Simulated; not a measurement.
Starting structure for Si on the 1x1 (0001) surface of hcp Co, ferromagnetic, one in a 2x2 cell, started at the site 'hollow Co-Co-Co over Co at depth 2.0 Å'.

```yaml
crystal:
  lattice:
    - [4.98583, 0.00000, 0.00000]
    - [-2.49292, 4.31786, 0.00000]
    - [0.00000, 0.00000, 25.50000]
  atoms:
    - { symbol: Co, position: [0.33333, 0.16667, 0.38286] }
    - { symbol: Co, position: [0.33333, 0.66667, 0.38286] }
    - { symbol: Co, position: [0.83333, 0.16667, 0.38286] }
    - { symbol: Co, position: [0.83333, 0.66667, 0.38286] }
    - { symbol: Co, position: [0.16667, 0.33333, 0.45946] }
    - { symbol: Co, position: [0.16667, 0.83333, 0.45946] }
    - { symbol: Co, position: [0.66667, 0.33333, 0.45946] }
    - { symbol: Co, position: [0.66667, 0.83333, 0.45946] }
    - { symbol: Co, position: [0.33333, 0.16667, 0.54054] }
    - { symbol: Co, position: [0.33333, 0.66667, 0.54054] }
    - { symbol: Co, position: [0.83333, 0.16667, 0.54054] }
    - { symbol: Co, position: [0.83333, 0.66667, 0.54054] }
    - { symbol: Co, position: [0.16667, 0.33333, 0.61714] }
    - { symbol: Co, position: [0.16667, 0.83333, 0.61714] }
    - { symbol: Co, position: [0.66667, 0.33333, 0.61714] }
    - { symbol: Co, position: [0.66667, 0.83333, 0.61714] }
    - { symbol: Si, position: [0.33333, 0.16667, 0.69400] }
```

The numbers are results of PBE (plane waves to 420 eV, PAW), not measurements.

Slab: 17 atoms, 6.0 Å thick at the start under the adsorbate (thin: gaps and levels are the slab's own); k 7x7x1, smearing 0.1 eV, dipole-corrected; 8 atoms held, the rest relaxed; symmetry of the start imposed; spin-polarised, no spin-orbit, no U, no dispersion correction. Held atoms (counted from 1): 1, 2, 3, 4, 5, 6, 7, 8.

Which atoms move most when this structure relaxes, how far, and what energy is gained?

the energy falls by 0.29 eV. The run ends with a moment of 25.3 μB a cell. At the end it is bonded to 3 Co. In PBE it is, or lies within 0.03 eV of, the lowest of the starts that converged. Moves over a fifth of the largest (Å, atoms counted from 1):

```csv
atom,Δx,Δy,Δz
Si17,0.00,0.00,-0.27
```

Path of the relaxation:

```json
[
 {"step": "1", "E − E_final (eV)": "0.287", "largest force component (eV/Å)": "1.780"},
 {"step": "2", "E − E_final (eV)": "0.106", "largest force component (eV/Å)": "1.093"},
 {"step": "3", "E − E_final (eV)": "0.004", "largest force component (eV/Å)": "0.272"},
 {"step": "4", "E − E_final (eV)": "0.000", "largest force component (eV/Å)": "0.026"},
 {"step": "5", "E − E_final (eV)": "0.000", "largest force component (eV/Å)": "0.026"}
]
```
